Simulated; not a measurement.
# A computed series for AgCl: response to strain

Base system: AgCl in the rock salt structure (space group Fm-3m, No. 225).

```
CELL_PARAMETERS angstrom
      0.00000     2.80575     2.80575
      2.80575     0.00000     2.80575
      2.80575     2.80575     0.00000
ATOMIC_POSITIONS crystal
  Ag 0.00000 0.00000 0.00000
  Cl 0.50000 0.50000 0.50000
```

Cartesian axes are those of the cell as printed.

Strains are applied to the cell and any free atomic positions relax; under biaxial strain the out-of-plane vector relaxes too.

The values are results of PBE, PAW, 420 eV (without spin-orbit coupling), not measurements.

Notes on the quantities. energy relative to the base: free energy F.

| biaxial strain, plane normal [001], relaxed out of plane (%) | energy relative to the base (meV/atom) |
|---|---|
| -3 | 6.1 |
| -2.5 | ? |
| -2 | 2.5 |
| -1.5 | 1.3 |
| -1 | 0.6 |
| -0.5 | 0.1 |
| 0 | 0.0 |

Task: Fit ΔE = Aε² + Bε³ (ε in %) to the rows shown and predict the withheld row.

Result: Least squares on the printed values gives A = 0.507 and B = -0.057 meV/atom (largest residual 0.0 meV/atom); this predicts 4.1 meV/atom, and the run gives 4.1 meV/atom, in agreement.

Stability against distortions was not tested.
